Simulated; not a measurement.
Defect migration in zinc-blende BN: C-vacancy pair (C on one host N site, one N site vacant), neutral cell. Calculation: PBE, PAW (plane waves to 420 eV).

Cell of 64 host sites held at the relaxed PBE lattice; a 2×2×2 k-point mesh shifted by half a step; Fermi-Dirac width 0.01 eV, spin-restricted; finite-size errors left in. No zero-point or tunnelling terms. The charge state is imposed; whether it is stable for some Fermi level was not computed. Forms of the defect that were not tried may lie lower.

Barriers: single points on a 3×3×3 k-point mesh shifted by half a step at the bands' geometries.

A. a nearby N atom hops onto the vacant site (C-vacancy distance between ideal sites 2.56 → 5.13 Å); the atom moves 2.50 Å along (0.00, -0.49, 0.49) of the unit cell; the moving atom starts with neighbours B at 1.53, 2 B at 1.57, B at 1.59 Å and ends with B at 1.51, 2 B at 1.57, B at 1.62 Å; saddle order not checked.
B. a nearby N atom hops onto the vacant site (C-vacancy distance between ideal sites 2.56 → 4.44 Å); the atom moves 2.52 Å along (-0.49, 0.00, 0.49) of the unit cell; the moving atom starts with neighbours B at 1.53, 2 B at 1.57, B at 1.59 Å and ends with B at 1.52, B at 1.55, B at 1.57, B at 1.62 Å; saddle order not checked.

Q: Rank these by forward barrier (lowest first), as PBE, PAW gives it.

A: A (6.94 eV), B (7.00 eV)
